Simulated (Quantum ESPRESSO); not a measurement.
Parameter sweep on Ba (Im-3m, 1 atom in the cell)

```
CELL_PARAMETERS angstrom
     -2.47235     2.47235     2.47235
      2.47235    -2.47235     2.47235
      2.47235     2.47235    -2.47235
ATOMIC_POSITIONS crystal
  Ba 0.00000 0.00000 0.00000
```

Base run A: PBE, SSSP 1.1.2 efficiency (PBE) pseudopotentials in Quantum ESPRESSO, self-consistent single point.

Its settings: ecutwfc = 45 Ry; ecutrho = 360 Ry; occupations = smearing; smearing = marzari-vanderbilt; degauss = 0.0099958 Ry; potentials = {Ba: Ba.pbe-spn-kjpaw_psl.1.0.0.UPF}; K_POINTS = automatic 6 6 6 0 0 0; conv_thr = 1e-08 Ry; mixing_beta = 0.3.

The starting cell has typed, rounded lattice constants, without a prior relaxation at this level. Its lattice was rescaled by a random factor within 2.5 % of one.

ΔF is the free energy per atom less that of run A. 

Run A gave: pressure (GPa) 0.56; TS (meV/atom) 4.3; k-points 16.

Runs:
- B: degauss, K_POINTS = 0.002205 Ry, automatic 4 4 4 0 0 0
- C: degauss, K_POINTS = 0.0073499 Ry, automatic 4 4 4 0 0 0
- D: degauss, K_POINTS = 0.02205 Ry, automatic 4 4 4 0 0 0
- E: degauss, K_POINTS = 0.002205 Ry, automatic 5 5 5 0 0 0
- F: degauss, K_POINTS = 0.0073499 Ry, automatic 5 5 5 0 0 0
- G: degauss, K_POINTS = 0.02205 Ry, automatic 5 5 5 0 0 0
- H: degauss, K_POINTS = 0.002205 Ry, automatic 6 6 6 0 0 0
- I: degauss, K_POINTS = 0.0073499 Ry, automatic 6 6 6 0 0 0
- J: degauss, K_POINTS = 0.02205 Ry, automatic 6 6 6 0 0 0
- K: degauss, K_POINTS = 0.002205 Ry, automatic 8 8 8 0 0 0
- L: degauss, K_POINTS = 0.0073499 Ry, automatic 8 8 8 0 0 0
- M: degauss, K_POINTS = 0.02205 Ry, automatic 8 8 8 0 0 0

What does run M change against A?

The free energy falls by 4.1 meV/atom and the pressure hardly changes (0.56 to 0.48 GPa).

What does run J change against A?

The free energy goes down by 3.2 meV/atom and the pressure hardly changes (0.56 to 0.49 GPa).

```
run  ΔF (meV/atom)  pressure (GPa)  TS (meV/atom)  k-points
---  -------------  --------------  -------------  --------
A             0.00            0.56            4.3        16
B            -1.83            0.73            0.9         8
C             -4.0            0.73            3.0         8
D             13.5            0.87          -28.2         8
E            -16.7            0.25            1.0        10
F            -19.1            0.25            3.5        10
G            -14.5            0.32          -30.9        10
H             0.01            0.53            0.0        16
I             0.86            0.59            1.2        16
J             -3.2            0.49           -1.8        16
K            -13.6            0.44            0.0        29
L            -13.5            0.42           -1.4        29
M             -4.1            0.48          -12.2        29
```
